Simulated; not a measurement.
NbC in the rock salt structure (space group Fm-3m, No. 225)

```cif
data_CNb
_chemical_formula_sum 'C1 Nb1'
_space_group_name_H-M_alt 'P 1'
_space_group_IT_number 1
_cell_length_a 3.16916
_cell_length_b 3.16916
_cell_length_c 3.16916
_cell_angle_alpha 60.000
_cell_angle_beta 60.000
_cell_angle_gamma 60.000
loop_
_space_group_symop_operation_xyz
  'x, y, z'
loop_
_atom_site_label
_atom_site_type_symbol
_atom_site_fract_x
_atom_site_fract_y
_atom_site_fract_z
_atom_site_occupancy
C1 C 0.00000 0.00000 0.00000 1
Nb1 Nb 0.50000 0.50000 0.50000 1
```

All numbers come from r2SCAN (PAW, scalar-relativistic without spin-orbit coupling). k-mesh 18×18×18 (Γ-centred); smearing 0.05 eV (Fermi–Dirac).

* **Volume per atom**: 11.25 Å³
* **Density**: 7.74 g/cm³
* **Band gap**: zero
* **Total energy**: -2408.285 eV/atom (σ→0; compares only within this code and set-up)

Whether these cells are dynamically stable was not tested. All final runs are without spin polarisation. An odd electron count without spin: NbC.
